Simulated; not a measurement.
Band offsets of AlP less Si at a (110) junction, both in the zinc blende type on the lattice of Si strained by +2 %, plain interfaces, from a 7/7 superlattice relaxed at PBE. Every level ran on that geometry; hybrids on coarser meshes.

Values marked by level come from PBE (plane waves to 420 eV, PAW); HSE06 (plane waves to 420 eV, PAW). Geometries and values that name no level are of the first. Spin–orbit coupling is left out; PBE gaps are too small against experiment. Its k-point mesh 6×4×1, Fermi–Dirac width 0.01 eV. HSE06 ran on meshes of its own (5×4×5, 4×3×1); its edges and gaps are taken over the mesh and over extra points off it, mostly where PBE has its edges.

```csv
level,valence offset (eV),conduction offset (eV),alignment
PBE,-0.97,+0.11,type I
"HSE06 edges, PBE line-up",?,?,?
HSE06,?,?,–
```

Q: Fill in the missing entries.

A: 
- HSE06 edges, PBE line-up, valence offset (eV): -1.10
- HSE06 edges, PBE line-up, conduction offset (eV): +0.11
- HSE06 edges, PBE line-up, alignment: type I
- HSE06, valence offset (eV): -1.09
- HSE06, conduction offset (eV): +0.12

Against the last row, PBE's valence offset differs by +0.12 eV and its conduction offset by -0.01 eV (PBE less that row).
